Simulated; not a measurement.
Start from YN in the rock salt structure (space group Fm-3m, No. 225; a = 4.896 Å). Axes: x, y, z lie along the cube axes.

It is then changed as follows: tensor shear ε_yz = +1.65 % (engineering shear γ = 0.0330), atoms relaxed at fixed cell.

Computed with r2SCAN, PAW, 500 eV (no spin-orbit coupling).

### Question
Give the band edges at the high-symmetry points of the new zone, measured from its valence-band maximum.

### Answer
```
point  valence edge (eV)  conduction edge (eV)
-----  -----------------  --------------------
Γ                   0.00                  3.27
X                  -0.38                  0.50
F₂                 -1.60                  3.01
Σ₀                 -1.60                  3.01
Y₀                 -1.23                  2.55
U₀                 -1.23                  2.55
R                  -2.35                  6.10
W                  -1.55                  4.30
S                  -2.18                  5.97
T                  -0.48                  0.50
```

The gap is 0.50 eV, indirect, Γ → X.

The cells carry an imposed strain or load. Stability against distortions was not tested. k-point labels follow each cell's own Brillouin zone.
